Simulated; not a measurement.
Start from SrTe in the rock salt structure (space group Fm-3m, No. 225; a = 6.607 Å). Axes: x, y, z lie along the cube axes.

Modification: a pure shear with ε_yz = ε_zy = 0.0046; the atoms relax in the strained cell.

Level of theory: plane-wave PAW DFT at the PBEsol level (unnamed code 420 eV), no spin-orbit coupling.

Problem. Give the band edges at the high-symmetry points of the new zone, measured from its valence-band maximum.

Solution. 
```json
[
 {"point": "Γ", "valence edge (eV)": "0.00", "conduction edge (eV)": "2.79"},
 {"point": "X", "valence edge (eV)": "-0.75", "conduction edge (eV)": "1.55"},
 {"point": "F₂", "valence edge (eV)": "-1.05", "conduction edge (eV)": "2.71"},
 {"point": "Σ₀", "valence edge (eV)": "-1.05", "conduction edge (eV)": "2.71"},
 {"point": "Y₀", "valence edge (eV)": "-0.98", "conduction edge (eV)": "2.67"},
 {"point": "U₀", "valence edge (eV)": "-0.98", "conduction edge (eV)": "2.67"},
 {"point": "R", "valence edge (eV)": "-1.18", "conduction edge (eV)": "3.75"},
 {"point": "W", "valence edge (eV)": "-1.61", "conduction edge (eV)": "3.85"},
 {"point": "S", "valence edge (eV)": "-1.15", "conduction edge (eV)": "3.78"},
 {"point": "T", "valence edge (eV)": "-0.78", "conduction edge (eV)": "1.55"}
]
```

The gap is 1.55 eV, indirect, Γ → X.

With Te present, leaving out spin-orbit coupling can change the band edges. Stability against distortions was not tested. k-point labels follow each cell's own Brillouin zone.
